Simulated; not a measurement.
# Habitual settings against a tight run: a (001) slab of CoSi (cut from a parent of space group no. 198; 16 atoms in the cell)

Self-consistent single point.

```yaml
crystal:
  lattice:
    - [4.27792, 0.00000, 0.00000]
    - [0.00000, 4.27792, 0.00000]
    - [0.00000, 0.00000, 23.48730]
  atoms:
    - { symbol: Co, position: [0.85410, 0.64590, 0.37946] }
    - { symbol: Co, position: [0.64590, 0.35410, 0.47278] }
    - { symbol: Co, position: [0.35410, 0.85410, 0.43392] }
    - { symbol: Co, position: [0.14590, 0.14590, 0.34061] }
    - { symbol: Co, position: [0.85410, 0.64590, 0.56608] }
    - { symbol: Co, position: [0.64590, 0.35410, 0.65939] }
    - { symbol: Co, position: [0.35410, 0.85410, 0.62053] }
    - { symbol: Co, position: [0.14590, 0.14590, 0.52723] }
    - { symbol: Si, position: [0.15654, 0.34346, 0.43590] }
    - { symbol: Si, position: [0.34346, 0.65654, 0.34260] }
    - { symbol: Si, position: [0.65654, 0.15654, 0.37748] }
    - { symbol: Si, position: [0.84346, 0.84346, 0.47079] }
    - { symbol: Si, position: [0.15654, 0.34346, 0.62252] }
    - { symbol: Si, position: [0.34346, 0.65654, 0.52921] }
    - { symbol: Si, position: [0.65654, 0.15654, 0.56410] }
    - { symbol: Si, position: [0.84346, 0.84346, 0.65740] }
```

Method: PBE, PAW files (plane waves).

Base settings: basis.ecutwfc = 420 eV; kpoints.mp_grid.grid = 5 5 1; hamiltonian.xc = pbe; hamiltonian.pseudopotentials = {kind: paw} (the program's default PAW files); scf.occupations.method = cold; scf.occupations.width = 0.272 eV.

Tight run (finer mesh or higher cutoff; not a proven limit): basis.ecutwfc: 420 eV → 590 eV; kpoints.mp_grid.grid: 5 5 1 → 7 7 1; scf.convergence.dr2_threshold: default (1e-07 eV) → 1e-09 eV. It gave Fermi level (on the code's own zero) 4.04 eV; pressure averaged over the cell with its vacuum 4.65 GPa; largest force (vector length) 1.363 eV/Å.

Quick runs, as changes from the base:
- A: the base itself
- B: basis.ecutwfc: 420 eV → 295 eV; kpoints.mp_grid.grid: 5 5 1 → 4 4 1
- C: basis.ecutwfc: 420 eV → 250 eV; kpoints.mp_grid.grid: 5 5 1 → 3 3 1; scf.convergence.dr2_threshold: default (1e-07 eV) → 0.0001 eV
- D: basis.ecutwfc: 420 eV → 210 eV; kpoints.mp_grid.grid: 5 5 1 → 2 2 1; scf.occupations.method: cold → methfessel_paxton; scf.occupations.width: 0.272 eV → 0.136 eV; scf.convergence.dr2_threshold: default (1e-07 eV) → 0.0001 eV

Energies are extrapolated to zero smearing width, which holds to low order in the width alone.

The count of work is k-points × plane waves × bands × iterations; it is no time. 

The starting cell comes from a database of computed structures (which also holds hypothetical and non-ambient phases and stackings), without a prior relaxation at this level. The slab is cut from that crystal, and its faces are unrelaxed. Its lattice was rescaled in the plane by a random factor within 2.5 % of one. Spin polarisation is off. In the base run, forces exceed 1 eV/Å.

| run | energy less tight (meV/atom) | largest miss in a force vector (eV/Å) | count of work / tight |
|---|---|---|---|
| A | 1.5 | 0.022 | 0.26 |
| B | 133.1 | 0.102 | 0.15 |
| C | 954.4 | 0.351 | 0.039 |
| D | 4110.2 | 0.643 | 0.032 |

Among the runs at the tight run's level, the energy misses run from 1.5 to 4110.2 meV/atom.

Left out of this page: 2 runs of the series outside the window shown, repeating another row's setting, or not comparable.

Keys are those of the program.
